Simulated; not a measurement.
The starting structures come from a database of crystals and need not be the phases stable at ambient conditions.

By PBEsol, the system below comes out a metal.

A figure of merit of an interconnect metal is its ballistic conductance per area.

Data:

```yaml
crystal:
  lattice:
    - [5.92903, 0.00000, 0.00000]
    - [1.97634, 6.27066, 0.00000]
    - [2.96451, 0.00000, 1.71156]
  atoms:
    - { symbol: Ta, position: [0.00000, 0.00001, 0.00000] }
    - { symbol: Se, position: [0.75584, 0.73248, 0.00000] }
    - { symbol: Se, position: [0.57716, 0.26852, 0.00000] }
```

Space group of this cell: R3m. The cell was relaxed by PBE-D3(BJ); by PBEsol its mean pressure is -1.0 GPa.

Signs of the converged moments (0: under 0.4 μB), in the order of the atoms: 0 0 0.

The current flows along the normal of the first two printed cell vectors, the (110) plane of the conventional cell. No spin-orbit coupling; the value is a mean over 0.1 eV about the Fermi level. The run is spin-polarised; it started from a moment on Ta and converged to a non-magnetic state.

### Question
Predict the ballistic conductance per area from the program with PBEsol.

### Answer
0.53 × 10¹⁵ S/m² for both spins.
